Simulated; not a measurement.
## A constructed model of the (0001) surface of hcp Co, ferromagnetic, (√3x√3)R30° layer of Se, one a cell, on the site that continues the host's stacking (bottom of the slab: a bare face, its two planes held)

These are PBE (plane waves to 420 eV, PAW) values and carry that method's errors.

Slab: 19 atoms, 12.2 Å thick at the start with caps and adatoms (thin: gaps and levels are the slab's own); k 10x10x1, smearing 0.1 eV, dipole-corrected; 6 atoms held, the rest relaxed; symmetry of the start imposed; spin-polarised, ending with about 29.2 μB a cell; orders that need a larger cell were not tried, no spin-orbit, no U. It is one candidate, not shown to be the stable structure of the face.

- work function of the top face = 4.99 eV
- energy released by relaxation = 0.51 eV
- magnetic moment of the cell = 29.16 μB
- cost = very roughly 10 core-minutes
